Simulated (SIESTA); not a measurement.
# Several settings converged on ZrC (I4mm, 2 atoms in the cell)

```yaml
crystal:
  lattice:
    - [0.00000, 2.35705, 2.35705]
    - [2.35705, 0.00000, 2.35705]
    - [2.35705, 2.35705, 0.00000]
  atoms:
    - { symbol: Zr, position: [0.01061, 0.01061, 0.98939] }
    - { symbol: C, position: [0.50000, 0.50000, 0.50000] }
```

Base method: SIESTA with GGA PBE, numerical atomic orbitals TZP, PseudoDojo PBE standard norm-conserving potentials (rewritten from UPF to PSML).

Base settings: XC.functional = GGA; XC.authors = PBE; potentials = PseudoDojo PBE standard; PAO.BasisSize = TZP; PAO.EnergyShift = 0.01 Ry; MeshCutoff = 300 Ry; kgrid.MonkhorstPack = 6 6 6; OccupationFunction = FD; ElectronicTemperature = 0.1 eV; MaxSCFIterations = 150.

Core times come from one kind of shared machine, to one figure; runs under 30 s give none. Other load on the machine can make a finer mesh or tighter threshold look cheaper than a coarser one, so small differences in time mean nothing.

**Shifted k-point meshes**

Only quantities that move along the ladder and can be compared are tabulated.

| kgrid.MonkhorstPack | free energy less the last step's (meV/atom) | pressure (GPa) | largest difference of a force vector from the last step's (eV/Å) | core time / last (rough) |
|---|---|---|---|---|
| 2 2 2 shifted by 0.5 0.5 0.5 | -59.82 | -1.60 | 0.451 | – |
| 4 4 4 shifted by 0.5 0.5 0.5 | 17.25 | -1.37 | 0.165 | – |
| 6 6 6 shifted by 0.5 0.5 0.5 | 4.19 | -1.51 | 0.043 | 0.2 |
| 8 8 8 shifted by 0.5 0.5 0.5 | 0.40 | -1.58 | 0.012 | 0.1 |
| 10 10 10 shifted by 0.5 0.5 0.5 | -0.22 | -1.61 | 0.007 | 0.4 |
| 16 16 16 shifted by 0.5 0.5 0.5 | 0.00 | -1.60 | 0.000 | 1 |

Coarsest kgrid.MonkhorstPack that holds the pressure within 0.05 GPa of the last step, with all finer ones: 8 8 8 shifted by 0.5 0.5 0.5, at about 0.1 of the last step's time; the step before is off by 0.09 GPa.

Coarsest kgrid.MonkhorstPack that holds the free energy within 2 meV/atom of the last step, with all finer ones: 8 8 8 shifted by 0.5 0.5 0.5, at about 0.1 of the last step's time; the step before is off by 4.2 meV/atom.

**The k-point mesh at a smearing width of 0.3 eV**

In this ladder: ElectronicTemperature = 0.3 eV.

Only quantities that move along the ladder and can be compared are tabulated.

```csv
kgrid.MonkhorstPack,free energy less the last step's (meV/atom),pressure (GPa),core time / last (rough)
4 4 4,9.39,-1.52,–
6 6 6,2.55,-1.28,0.1
9 9 9,0.25,-1.29,–
13 13 13,0.01,-1.30,0.4
16 16 16,0.00,-1.30,1
```

Coarsest kgrid.MonkhorstPack that holds the pressure within 0.05 GPa of the last step, with all finer ones: 6 6 6, at about 0.1 of the last step's time; the step before is off by 0.21 GPa.

Coarsest kgrid.MonkhorstPack that holds the free energy within 1 meV/atom of the last step, with all finer ones: 9 9 9; the step before is off by 2.5 meV/atom.

**The SCF threshold**

In this ladder: SCF.DM.Tolerance = default; SCF.DM.Converge = false; SCF.H.Converge = false; SCF.FreeE.Converge = true.

The mesh stays at the base's, so the ladder's end is converged at best in this setting alone.

Only quantities that move along the ladder and can be compared are tabulated.

| SCF.FreeE.Tolerance | free energy less the last step's (meV/atom) | pressure (GPa) | largest difference of a force vector from the last step's (eV/Å) | core time / last (rough) |
|---|---|---|---|---|
| 1.0E-01 eV | 6.70 | -2.42 | 0.010 | – |
| 1.0E-03 eV | 0.00 | -1.53 | 0.000 | – |
| 1.0E-05 eV | 0.00 | -1.58 | 0.000 | 0.2 |
| 1.0E-07 eV | 0.00 | -1.57 | 0.000 | 0.2 |
| 1.0E-10 eV | 0.00 | -1.57 | 0.000 | – |
| 1.0E-12 eV | 0.00 | -1.57 | 0.000 | 1 |

Coarsest SCF.FreeE.Tolerance that holds the forces within 0.005 eV/Å of the last step, with all finer ones: 1.0E-03 eV; the step before is off by 0.010 eV/Å.

Coarsest SCF.FreeE.Tolerance that holds the pressure within 0.1 GPa of the last step, with all finer ones: 1.0E-03 eV; the step before is off by 0.85 GPa.

Coarsest SCF.FreeE.Tolerance that holds the free energy within 2 meV/atom of the last step, with all finer ones: 1.0E-03 eV; the step before is off by 6.7 meV/atom.

On the base run: the starting cell has typed, rounded lattice constants, without a prior relaxation at this level. Its lattice was rescaled by up to half a per cent. One atom was moved a little off its site on purpose. Values carry the incompleteness of an atom-centred basis.
